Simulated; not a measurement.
InAs (zinc blende), {100} plane, cut in the gap of 1.55 Å between As and In layers, slip along 1/2<110> (one of the two unlike <110> directions of this polar plane). One fault in a tilted cell, atoms relaxed along the normal alone, height held. The relaxation kept the symmetry of its start, so a lower minimum of less symmetry isn't excluded. Γ-centred 6×6×2 mesh, Fermi-Dirac smearing of 0.05 eV. On the geometry relaxed with PBE (plane waves, PAW), PBE's highest fault energy of the shifts 1/6, 1/3, 1/2 and 2/3 is 1.34 J/m². No spin-orbit coupling.

### Question
What does r2SCAN give on the same geometry, and which way does PBE differ? What does the single point cost against one with a GGA (PBEsol)?

### Answer
1.64 J/m²: PBE lies below it by 18 %. The others differ from it by -11 % (LDA), -16 % (PBEsol). A single point costs roughly 2 times PBEsol's, partly because r2SCAN ran at a cutoff of 500 eV and PBEsol at 420 eV. r2SCAN is a yardstick, not the exact value, and runs at PBE's lattice, where the bulk stands at -3.9 GPa in LDA, -2.4 GPa in PBEsol, -1.9 GPa in r2SCAN.
